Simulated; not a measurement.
**A computed series for PbSe: point defects**

The reference is an 8-atom supercell of PbSe in the rock salt structure (space group Fm-3m, No. 225; a = 6.218 Å) at its relaxed geometry.

One neutral defect a cell, atoms relaxed at fixed cell.

Calculations: PBE (PAW; 420 eV plane waves; no spin-orbit coupling), earlier PAW set.

| case | pressure | largest displacement of a host atom from its site in the perfect cell |
|---|---|---|
| perfect supercell | 0.1 GPa | – |
| Se interstitial (started 2.69 Å from the nearest host atom), symmetric start | 8.1 GPa | 0.26 Å |
| H interstitial (started 2.69 Å from the nearest host atom) | [?] | [?] |
| Pt on a Pb site | 0.4 GPa | 0.61 Å |
| Sn on a Pb site | -0.2 GPa | 0.13 Å |
| Se vacancy, symmetric start | -1.4 GPa | 0.00 Å |

Complete the table.


- H interstitial (started 2.69 Å from the nearest host atom), pressure: 0.3 GPa
- H interstitial (started 2.69 Å from the nearest host atom), largest displacement of a host atom from its site in the perfect cell: 0.15 Å

PbSe itself is non-magnetic; the defect cells were run with spin polarisation. The cell is small, so the values are those of an ordered compound at a high defect concentration; dilute-limit values will differ. A case with no gap was solved on a k-mesh chosen for an insulator, which is coarse for it. Defects with a symmetric start kept the site's symmetry and may sit on a saddle; the others started slightly shaken. The 0.00 Å of the Se vacancy is forced by symmetry: in this small cell each neighbouring Pb atom lies midway between the vacancy and its periodic image, so no atom can move. It doesn't show that the atoms round a lone vacancy stay in place. Seeded moments were not kept for Se interstitial (started 2.69 Å from the nearest host atom), Pt on a Pb site and Sn on a Pb site. The Se vacancy ended with a small moment of 0.12 μB per cell.
